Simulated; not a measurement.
The parent structure is TiB$_{2}$ (space group P6/mmm, No. 191; relaxed with 0.1 eV smearing).

```xyz
3
Lattice="3.0322 0.0000 0.0000 -1.5161 2.6260 0.0000 0.0000 0.0000 3.2237" Properties=species:S:1:pos:R:3 pbc="T T T"
Ti     0.0000     0.0000     0.0000
B      0.0000     1.7507     1.6119
B      1.5161     0.8753     1.6119
```

Cartesian axes are those of the cell as printed.

Method: plane-wave PAW DFT at the PBE level (unnamed code 420 eV), no SOC, earlier PAW set.

Strains are applied to the cell and any free atomic positions relax; under biaxial strain the out-of-plane vector relaxes too; under stress the whole cell relaxes.

One change was made to it. Results:

| quantity | base | after |
|---|---|---|
| band gap | zero | zero |
| shortest interatomic distance | 1.751 Å | 1.751 Å |

Task: Which of these changes matches the shifts?
A) biaxial strain +2.07 %, plane normal [001], relaxed out of plane
B) biaxial strain +3.86 %, plane normal [001], relaxed out of plane
C) uniaxial stress, 0.5 GPa compression along z

Result: C, uniaxial stress, 0.5 GPa compression along z. For comparison, the shortest interatomic distance in the other runs: biaxial strain +2.07 %, plane normal [001], relaxed out of plane gives 1.787 Å; biaxial strain +3.86 %, plane normal [001], relaxed out of plane gives 1.818 Å.

Stability under load was not tested beyond the relaxation. All final runs are without spin polarisation.
